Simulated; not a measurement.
# Ge2Sb2Te5 under a change: isotropic strain +0.62 %

The parent structure is Ge₂Sb₂Te₅ (space group P-3m1, No. 164; a = 4.223 Å, c = 16.871 Å).

Now apply this change: every lattice vector is stretched by 0.62 %; the atoms relax in the strained cell.

Method: PBEsol (PAW, no SOC). k-mesh 9×9×2 (Γ-centred); smearing 0.05 eV (Fermi–Dirac).

The volume per atom increases by 0.542 Å³ (28.95 Å³ → 29.50 Å³) and the shortest interatomic distance grows by 0.014 Å, from 2.948 Å to 2.962 Å. The energy rises by 1.2 meV/atom and the pressure (mean of the normal stresses, compression positive) goes from zero to -0.72 GPa. The band gap grows by 0.08 eV to 0.22 eV and the gap stays indirect, Γ → K–Γ (87 % along under strain), though in the parent it is almost equal to the direct gap at Γ (0.145 against 0.149 eV). The valence-band top at Γ (three highest levels, from the VBM) becomes 0.00, -0.79, -1.08 eV (base: 0.00, -0.85, -1.13 eV) and the largest internal atomic displacement comes out as 0.046 Å.

With Sb and Te present, leaving out spin-orbit coupling can change the band edges. No phonon test of stability was made. A zero or small gap of Ge2Sb2Te5 can be the functional's error rather than a property of the material.
